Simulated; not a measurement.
Input:

```
CELL_PARAMETERS angstrom
     -0.00274     2.98597     3.04253
      2.99676    -0.00775     3.04755
      3.03995     3.03417    -0.05094
ATOMIC_POSITIONS crystal
  Se 0.75166 0.75099 0.74526
  Cd 0.99834 0.99901 0.00474
```

No spin polarisation.

Calculations: unnamed code, PBEsol, PAW, cutoff 420 eV, without spin-orbit coupling, earlier PAW set. k-mesh 9×9×9 (Γ-centred); smearing 0.05 eV (Fermi–Dirac).

### Question
Predict the band gap, stress and valence-band top at Γ.

### Answer
- Band gap: 0.44 eV
- Stress (xx, yy, zz, yz, xz, xy; compression positive): (0.40, 0.44, 0.10, 0.44, 0.36, -0.32) GPa
- Valence-band top at Γ (three highest levels, from the VBM): 0.00, -0.03, -0.14 eV

The cells carry an imposed strain or load. No phonon test of stability was made. The cell was made from CdSe in the zinc blende structure (space group F-43m, No. 216) by this change: strain tensor (xx, yy, zz, yz, xz, xy) = (−0.70, −0.89, +0.97, −0.92, −0.76, +0.67) %.
